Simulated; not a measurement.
Consider a (001) superlattice of 3 double layers of Si and 3 of Ge (both in the zinc blende type), in-plane lattice that of Si; the cell holds Si6Ge6.

Calculation: PBE (plane waves to 420 eV, PAW). No spin–orbit coupling; PBE gaps are too small against experiment. Its k-point mesh 8×8×2, Fermi–Dirac width 0.01 eV.

Predict its period and gap.


* **period**: 17.11 Å
* **in-plane lattice vector**: 3.869 Å
* **strain of bulk Ge held on this lattice, in plane and along the normal**: -5.03 %, then +3.50 %
* **PBE gap of the superlattice over the mesh and listed points off it**: 0.27 eV
